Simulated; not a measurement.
Start of a relaxation of alpha tin (1 1 1) on zinc-blende InSb (1 1 1) (film strained to the substrate, started from cuts of the bulks and a machine-learned relaxation, which already took the tin out of the diamond structure), prepared with a machine-learned potential:

```yaml
crystal:
  lattice:
    - [4.69342, 0.00000, -0.04081]
    - [2.34671, 4.06463, 0.01278]
    - [0.32825, 1.92446, 25.96794]
  atoms:
    - { symbol: In, position: [0.22223, 0.45652, 0.02160] }
    - { symbol: In, position: [0.50169, 0.68798, 0.17356] }
    - { symbol: In, position: [0.80923, 0.96882, 0.32172] }
    - { symbol: In, position: [0.37664, 0.14587, 0.46703] }
    - { symbol: Sb, position: [0.56263, 0.76478, 0.06428] }
    - { symbol: Sb, position: [0.84650, 0.00192, 0.21123] }
    - { symbol: Sb, position: [0.15219, 0.28193, 0.35962] }
    - { symbol: Sb, position: [0.73604, 0.44735, 0.51476] }
    - { symbol: Sn, position: [0.76357, 0.92125, 0.58949] }
    - { symbol: Sn, position: [0.34989, 0.52602, 0.66145] }
    - { symbol: Sn, position: [0.71466, 0.79157, 0.71634] }
    - { symbol: Sn, position: [0.54283, 0.09664, 0.81497] }
    - { symbol: Sn, position: [0.93218, 0.33201, 0.87441] }
    - { symbol: Sn, position: [0.67815, 0.95916, 0.94017] }
```

The numbers are results of PBE (plane waves to 420 eV, PAW), not measurements. No spin–orbit coupling; the runs are not spin-polarised. Its k-point mesh 8×8×1, Fermi–Dirac width 0.05 eV.

Held fixed: cell quantities a, b, gamma; free forces relaxed under 0.04 eV/Å.

Problem. What does it relax into, and how much energy is released?

Solution. The energy falls by 0.950 eV, and the end has space group P1. The InSb keeps its tetrahedral stacking, but the film is no longer alpha tin: it ends as a distorted, denser form of tin, not the diamond structure.

```yaml
crystal:
  lattice:
    - [4.69165, 0.00422, -0.13521]
    - [2.35139, 4.05349, 0.26187]
    - [-0.19167, 3.81083, 26.05835]
  atoms:
    - { symbol: In, position: [0.02795, 0.48469, 0.01477] }
    - { symbol: In, position: [0.49752, 0.59700, 0.16778] }
    - { symbol: In, position: [0.96649, 0.71870, 0.31732] }
    - { symbol: In, position: [0.44281, 0.83002, 0.46669] }
    - { symbol: Sb, position: [0.39792, 0.75917, 0.05532] }
    - { symbol: Sb, position: [0.86575, 0.87580, 0.20512] }
    - { symbol: Sb, position: [0.33460, 0.99741, 0.35469] }
    - { symbol: Sb, position: [0.81076, 0.10831, 0.50425] }
    - { symbol: Sn, position: [0.85656, 0.97955, 0.61823] }
    - { symbol: Sn, position: [0.55528, 0.58518, 0.66309] }
    - { symbol: Sn, position: [0.63422, 0.96932, 0.74872] }
    - { symbol: Sn, position: [0.34274, 0.56080, 0.79880] }
    - { symbol: Sn, position: [0.86233, 0.66507, 0.88332] }
    - { symbol: Sn, position: [0.59350, 0.25079, 0.93253] }
```
